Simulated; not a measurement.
CH4 on monolayer 1H WS2, one in a 3x3 cell, energies for each (79.2 Å²). Energies are against CH4(g), without zero-point or thermal terms; each row is named by its start.

Host crystal: monolayer 1H WS2, with a band gap (PBE, scalar-relativistic without spin-orbit coupling).

Level of theory: PBE with D3(BJ) dispersion (plane waves to 420 eV, PAW).

Set-up: 32 atoms; mesh 2x2x1; 0.01 eV smearing; dipole correction on; 1 atoms held, the rest relaxed; each run with such symmetry as its start has; no spin, no spin-orbit, no U.

A negative adsorption energy means that the adsorbate is more stable on the surface than in its reference. Heights count from the host atoms within 0.3 Å of the top one.

```csv
starting site,E_ads (eV),height (Å),nearest host atom (Å),bonded to,change of the vacuum step (eV),lateral drift (Å)
top S,-0.14,3.46,S 3.46,none within bonding distance,-0.02,0.0
over W at depth 1.6 Å,-0.15,3.32,S 3.79,none within bonding distance,-0.03,0.0
hollow S-S-S,-0.16,3.29,S 3.77,none within bonding distance,-0.03,0.0
bridge S-S (span 3.2 Å),-0.16,3.30,S 3.58,none within bonding distance,-0.03,0.2
```
